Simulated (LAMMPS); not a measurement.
MD of SiO2 (stishovite, a high-pressure form) at zero pressure over temperature, 576 atoms; each row names its start.

Model: classical MD, Buckingham potential of van Beest, Kramer and van Santen, Phys. Rev. Lett. 64, 1955 (1990), used with rigid ions (no shells), PPPM sums, short-range terms cut at 10 Å, modified for these runs by an r^-4 repulsive force inside the short-range force's maximum, run in LAMMPS.

```json
[
 {"T (K), start": "100, crystal", "state": "crystal; no diffusion seen in 21 ps", "volume": "7.6519 ± 0.0001 Å³/atom", "enthalpy": "-19.4350 ± 0.0001 eV/atom", "first peak of g(r), O-Si": "1.77 Å, height 18.7", "coordination number of O by Si": "3.00 (counted to 2.42 Å)"},
 {"T (K), start": "200, crystal", "state": "crystal; no diffusion seen in 21 ps", "volume": "7.6656 ± 0.0002 Å³/atom", "enthalpy": "-19.4089 ± 0.0001 eV/atom", "first peak of g(r), O-Si": "1.77 Å, height 15.8", "coordination number of O by Si": "3.00 (counted to 2.46 Å)"},
 {"T (K), start": "300, crystal", "state": "crystal; no diffusion seen in 21 ps", "volume": "7.6791 ± 0.0001 Å³/atom", "enthalpy": "-19.3832 ± 0.0002 eV/atom", "first peak of g(r), O-Si": "1.77 Å, height 13.9", "coordination number of O by Si": "3.00 (counted to 2.46 Å)"},
 {"T (K), start": "1080, crystal", "state": "crystal; no diffusion seen in 21 ps", "volume": "7.7967 ± 0.0008 Å³/atom", "enthalpy": "-19.1752 ± 0.0007 eV/atom", "first peak of g(r), O-Si": "1.75 Å, height 8.3", "coordination number of O by Si": "3.00 (counted to 2.54 Å)"},
 {"T (K), start": "1440, crystal", "state": "crystal; no diffusion seen in 21 ps", "volume": "7.8559 ± 0.0007 Å³/atom", "enthalpy": "-19.079 ± 0.001 eV/atom", "first peak of g(r), O-Si": "1.75 Å, height 7.1", "coordination number of O by Si": "3.00 (counted to 2.54 Å)"},
 {"T (K), start": "1800, crystal", "state": "crystal; no diffusion seen in 21 ps", "volume": "7.919 ± 0.001 Å³/atom", "enthalpy": "-18.982 ± 0.001 eV/atom", "first peak of g(r), O-Si": "1.75 Å, height 6.3", "coordination number of O by Si": "3.00 (counted to 2.54 Å)"},
 {"T (K), start": "2160, crystal", "state": "crystal; no diffusion seen in 21 ps", "volume": "7.988 ± 0.002 Å³/atom", "enthalpy": "-18.880 ± 0.002 eV/atom", "first peak of g(r), O-Si": "1.75 Å, height 5.9", "coordination number of O by Si": "3.00 (counted to 2.58 Å)"},
 {"T (K), start": "2520, crystal", "state": "crystal; no diffusion seen in 21 ps", "volume": "8.064 ± 0.002 Å³/atom", "enthalpy": "-18.776 ± 0.002 eV/atom", "first peak of g(r), O-Si": "1.74 Å, height 5.6", "coordination number of O by Si": "3.00 (counted to 2.58 Å)"},
 {"T (K), start": "2880, crystal", "state": "crystal; no diffusion seen in 21 ps", "volume": "8.149 ± 0.002 Å³/atom", "enthalpy": "-18.671 ± 0.001 eV/atom", "first peak of g(r), O-Si": "1.74 Å, height 5.1", "coordination number of O by Si": "3.00 (counted to 2.54 Å)"},
 {"T (K), start": "1320, melt", "state": "viscous melt or glass; no diffusion seen in 42 ps", "volume": "12.05 ± 0.02 Å³/atom", "enthalpy": "-18.936 ± 0.001 eV/atom", "first peak of g(r), O-Si": "1.62 Å, height 12.9", "coordination number of O by Si": "2.07 (counted to 2.34 Å)"},
 {"T (K), start": "1680, melt", "state": "viscous melt or glass; no diffusion seen in 42 ps", "volume": "12.164 ± 0.010 Å³/atom", "enthalpy": "-18.8459 ± 0.0009 eV/atom", "first peak of g(r), O-Si": "1.61 Å, height 11.8", "coordination number of O by Si": "2.04 (counted to 2.22 Å)"},
 {"T (K), start": "1920, melt", "state": "viscous melt or glass; no diffusion seen in 42 ps", "volume": "12.15 ± 0.01 Å³/atom", "enthalpy": "-18.776 ± 0.002 eV/atom", "first peak of g(r), O-Si": "1.61 Å, height 10.6", "coordination number of O by Si": "2.04 (counted to 2.22 Å)"},
 {"T (K), start": "2400, melt", "state": "slow or partial motion within 42 ps, no clear phase", "volume": "12.49 ± 0.02 Å³/atom", "enthalpy": "-18.651 ± 0.002 eV/atom", "first peak of g(r), O-Si": "1.61 Å, height 10.0", "coordination number of O by Si": "2.04 (counted to 2.34 Å)"},
 {"T (K), start": "2640, melt", "state": "viscous melt or glass; no diffusion seen in 42 ps", "volume": "12.62 ± 0.03 Å³/atom", "enthalpy": "-18.584 ± 0.004 eV/atom", "first peak of g(r), O-Si": "1.61 Å, height 9.8", "coordination number of O by Si": "2.02 (counted to 2.30 Å)"},
 {"T (K), start": "3000, melt", "state": "slow or partial motion within 42 ps, no clear phase", "volume": "12.78 ± 0.02 Å³/atom", "enthalpy": "-18.481 ± 0.003 eV/atom", "first peak of g(r), O-Si": "1.61 Å, height 9.2", "coordination number of O by Si": "2.03 (counted to 2.30 Å)"},
 {"T (K), start": "3360, melt", "state": "liquid", "volume": "12.73 ± 0.06 Å³/atom", "enthalpy": "-18.374 ± 0.007 eV/atom", "first peak of g(r), O-Si": "1.61 Å, height 8.9", "coordination number of O by Si": "2.04 (counted to 2.34 Å)"},
 {"T (K), start": "3840, melt", "state": "liquid", "volume": "12.89 ± 0.05 Å³/atom", "enthalpy": "-18.195 ± 0.003 eV/atom", "first peak of g(r), O-Si": "1.60 Å, height 8.1", "coordination number of O by Si": "2.07 (counted to 2.42 Å)"}
]
```

Caution (rows 100, crystal; 200, crystal; 300, crystal; 1080, crystal; 1440, crystal; 1800, crystal; 2160, crystal; 2520, crystal; 2880, crystal): in nature stishovite is only metastable at zero pressure, whatever the temperature, and short runs keep a crystal in its starting form.

Caution (rows 1080, crystal; 1440, crystal; 1800, crystal; 2160, crystal; 2520, crystal; 2880, crystal; 3360, melt; 3840, melt): a run this short can hold a crystal over, or a liquid under, the potential's own melting point, which these runs don't give.

Caution (rows 2640, melt; 3840, melt): enthalpy drifts during the constant-pressure average: a transition or slow ageing; fluctuation values are void.

From the crystal rows between 100 and 300 K, estimate the mean linear expansion coefficient and the heat capacity. The slope of ln V over three gives 5.9 × 10^-6 /K, and dH/dT = 3.0 kB/atom. Nuclei are classical here, so the heat capacity stays near 3 kB/atom, where a real crystal's falls off below its Debye temperature.

States go by the mean squared displacement: a species diffuses where it passes 1.5 Å², still rises and gives D over 1e-6 cm²/s; a crystal has left its structure where atoms lie 0.35 Å off their sites on average or a cubic box changes its shape by 3 %, or the axial ratios of another lie 8 % off the starting cell's, which the potential's own relaxation can also do.

The ± values are statistical; the model's systematic error is not in them.
